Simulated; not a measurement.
Functionals compared on SiH3 on the 1x1 (100) surface of rock-salt TiN (cut with top plane N + Ti), one in a 2x2 cell, started at the site 'top N', in the program (plane waves, PAW). The structure was relaxed with PBE; the other rows are single points on it, each with its references at the same level. Cutoff 420 eV (500 eV for r2SCAN).

Host crystal: rock-salt TiN, a metal or without a clear band gap (PBE).

Set-up: 36 atoms, 6.5 Å thick at the start under the adsorbate (thin: gaps and levels are the slab's own); mesh 5x5x1; 0.1 eV smearing; dipole correction on; 16 atoms held, the rest relaxed; held to the start's symmetry, so lower structures may exist; spin-polarised, no spin-orbit, no U, no dispersion correction. The starting moment vanished. At the end it is bonded to N + 2 Ti. In PBE it is, or lies within 0.03 eV of, the lowest of the starts that converged. These notes are the PBE run's. r2SCAN: The program's check for a lower electronic state was not made. Adsorption energies are against SiH4(g) − ½ H2(g). A negative adsorption energy means that the adsorbate is more stable on the surface than in its reference.

| functional | adsorption energy (eV) | work function of the top face (eV) | change of the work function (eV) | magnetic moment of the cell (μB) | rough cost of the single point |
|---|---|---|---|---|---|
| PBE | 0.19 | 2.79 | -0.03 | 0.00 | – |
| RPBE | 0.46 | 2.67 | 0.04 | 0.00 | roughly 9 core-minutes |
| r2SCAN | [?] | [?] | [?] | 0.00 | very roughly 14 core-minutes |

Task: What belongs in the gaps?

Result: 
- r2SCAN, adsorption energy (eV): 0.06
- r2SCAN, work function of the top face (eV): 2.68
- r2SCAN, change of the work function (eV): -0.05

The program is a first-principles code.
